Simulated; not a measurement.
The reference is ZnTe in the zinc blende structure (space group F-43m, No. 216; a = 6.113 Å).

The other end (x = 1) is CdTe in the zinc blende structure (space group F-43m, No. 216): 35.25 Å³/atom, gap 1.17 eV.

Computed with DFT with r2SCAN, PAW potentials and a 500 eV plane-wave cutoff, no spin-orbit coupling.

Before the change:

```
Quantity                Value
-------------  --------------
Electron mass  0.11 mₑ (at Γ)
Band gap              1.79 eV
```

The change: a fraction x = 0.333 of the Zn sites is given to Cd, ordered in a cell of 6 atoms (starting symmetry P3m1) and fully relaxed.

Tabulated Pauling electronegativity and covalent radius: Zn 1.65, 1.22 Å; Cd 1.69, 1.44 Å.

Starting cell:

```xyz
6
Lattice="-3.1343 0.0000 -3.1343 3.1343 -3.1343 0.0000 -6.2685 -6.2685 6.2685" Properties=species:S:1:pos:R:3 pbc="T T T"
Te    -7.8357    -4.7014     1.5671
Te    -1.5671    -4.7014     1.5671
Te    -1.5671    -1.5671    -1.5671
Cd     0.0000     0.0000     0.0000
Zn    -3.1343    -6.2685     3.1343
Zn    -3.1343    -3.1343     0.0000
```

Question: Predict the new electron mass.

Answer: The electron mass changes from 0.11 mₑ (at Γ) to 0.11 mₑ along c, 0.10 mₑ across (at Γ).

Question: Predict the new deviation of the volume from the linear.

Answer: The deviation of the volume from the linear (Vegard-type) interpolation is -0.3 %.

Question: Predict the new band gap.

Answer: The band gap shrinks by 0.45 eV, from 1.79 eV to 1.34 eV.

Question: What happens to the mixing energy?

Answer: The mixing energy comes out as +19 meV/atom.

Each cell is one ordered arrangement of few atoms, which overstates ordering effects compared with a random alloy. With Te present, leaving out spin-orbit coupling can change the band edges. Masses are band curvatures over ±0.01 Å⁻¹ around the edge. No phonon test of stability was made.
